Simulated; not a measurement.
The reference is Zr3N4 (space group I-43d, No. 220; a = 6.7826 Å).

Level of theory: PBE (PAW; 420 eV plane waves; no SOC).

Before the change:

| Property | Result |
|---|---|
| Lattice parameter a | 6.783 Å |
| Band gap | 0.70 eV |
| Electron mass | 0.34, 0.44 mₑ (at Γ) |

Modification: cell and atoms relaxed at a pressure of 1.5 GPa.

**Question.** How does this affect the lattice parameter a?

**Answer.** The lattice parameter a falls by 0.017 Å (6.783 Å → 6.766 Å).

**Question.** How does this affect the band gap?

**Answer.** The band gap increases by 0.01 eV (0.70 eV → 0.71 eV).

**Question.** What does the calculation give for the electron mass after the change?

**Answer.** The electron mass (degenerate bands, along [100]) stays 0.34, 0.44 mₑ (at Γ).

Load acts through the strain it causes; cell and atoms are relaxed under it. Masses are band curvatures over ±0.01 Å⁻¹ around the edge. Whether these cells are dynamically stable was not tested.
